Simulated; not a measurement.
(SiC)2/(GaN)4 wurtzite (11-20) superlattice on GaN (SiC held in this type, which need not be the stable form)

A (11-20) superlattice of 2 layers of SiC and 4 of GaN (both in the wurtzite type), in-plane lattice that of GaN; the cell holds Si4C4Ga8N8 (SiC held in this type, which need not be the stable form).

These are PBE (plane waves to 420 eV, PAW) values and carry that method's errors. Spin–orbit coupling is left out; PBE gaps are too small against experiment. Its k-point mesh 4×5×3, Fermi–Dirac width 0.01 eV.

- period: 9.45 Å
- in-plane lattice vector: 5.574 Å
- strain of bulk SiC held on this lattice, in plane and along the normal: +4.08 and +3.34 %, then -0.90 %
- PBE gap of the superlattice over the mesh and listed points off it: 2.43 eV

```
CELL_PARAMETERS angstrom
      5.57390     0.00000     0.00000
      0.00000     5.24372     0.00000
      0.00000     0.00000     9.44597
ATOMIC_POSITIONS crystal
  Si 0.00172 0.98755 0.00024
  C  0.98269 0.35292 0.00618
  Si 0.66495 0.48755 0.00024
  C  0.68398 0.85292 0.00618
  Si 0.50172 0.98755 0.15896
  C  0.48269 0.35292 0.15301
  Si 0.16495 0.48755 0.15896
  C  0.18398 0.85292 0.15301
  Ga 0.00349 0.00050 0.32001
  N  0.01055 0.38831 0.31960
  Ga 0.66317 0.50050 0.32001
  N  0.65611 0.88831 0.31960
  Ga 0.49528 0.01106 0.49389
  N  0.50544 0.38765 0.49643
  Ga 0.17138 0.51106 0.49389
  N  0.16122 0.88765 0.49643
  Ga 0.99528 0.01106 0.66531
  N  0.00544 0.38765 0.66277
  Ga 0.67138 0.51106 0.66531
  N  0.66122 0.88765 0.66277
  Ga 0.50349 0.00050 0.83919
  N  0.51055 0.38831 0.83959
  Ga 0.16317 0.50050 0.83919
  N  0.15611 0.88831 0.83959
```
